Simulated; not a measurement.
Take CdIn₂Te₄ (space group I-4, No. 82) as the base.

```
CELL_PARAMETERS angstrom
     -3.11691     3.11691     6.20999
      3.11691    -3.11691     6.20999
      3.11691     3.11691    -6.20999
ATOMIC_POSITIONS crystal
  Cd 0.00000 0.00000 0.00000
  In 0.50000 0.50000 0.00000
  In 0.75000 0.25000 0.50000
  Te 0.36157 0.41904 0.50245
  Te 0.58096 0.08341 0.94253
  Te 0.91659 0.85912 0.49755
  Te 0.14088 0.63843 0.05747
```

Cartesian axes are those of the cell as printed.

Method: PBEsol (PAW, spin-orbit coupling left out).

The change: compressive biaxial strain of 1.50 % in the plane normal to [001], as in epitaxy on a mismatched substrate; the out-of-plane cell vector and the atoms relax.

Predict the new ratio −ε⊥/ε∥.

The ratio −ε⊥/ε∥ comes out as 1.05.

Predict the new in-plane stress.

The mean in-plane stress (compression positive) is +0.6 GPa.

Stability against distortions was not tested.
